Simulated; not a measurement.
# AuZn: energy against strain

AuZn (CsCl type, Pm-3m, 16.182 Å³/atom at rest) under an equal strain ε in the (111) plane with the normal axis free, as in a coherent film. PBE in a plane-wave DFT program (PAW, default set), 420 eV, 18×18×18 Γ-centred mesh, Fermi-Dirac smearing 0.10 eV; ions are relaxed within the symmetry of each cell.

Here s stands for strain and y for E less E0.

```
strain (%)  E less E0 (meV/atom)
----------  --------------------
-1.25                       2.86
-0.83                       1.26
-0.42                       0.31
0.00                        0.00
0.42                        0.34
0.83                        1.31
1.25                        2.92
2.50                           ?
```

Taking a parabola for y over the 7 complete rows: Least squares gives y = 0.002 + 0.0266·s + 1.8501·s². Residuals (row less fit): 0.000, 0.006, -0.007, -0.002, 0.000, 0.011, -0.006; standard error 0.008 (degrees of freedom: 4). Twice the quadratic coefficient over the volume, 2 × 1.8501 meV × 10⁴ × 0.1602 / 16.182 Å³, is twice the biaxial elastic modulus of this plane = 366 ± 1.0 GPa.

Q: What does the fit predict for y at s = 2.50, and how far is the calculated value from it?

A: y = 0.002 + 0.0266 × 2.50 + 1.8501 × 2.50² = 11.632 meV/atom. The calculation gives 11.19 meV/atom, 0.442 meV/atom below the prediction (3.9 % of the range of y in the table). The row lies outside the fitted rows, so this is an extrapolation. From the scatter of the fitted rows alone, a prediction at this place has a standard error of 0.030 meV/atom, so the miss is 14.7 times that.

One order more, fitted to all 13 runs of the series, follows each within 0.04, so the miss is the next term of a smooth law. In a metal these values are sensitive to mesh and smearing; energies are taken to zero smearing, stresses follow the free energy. Rows are the converged runs of the series near zero and its far end; series whose fitted rows scatter by over a few per cent of the range, as at a crossing or softening among them, aren't shown in this form. Most that stay on the fit to the last digits aren't either.
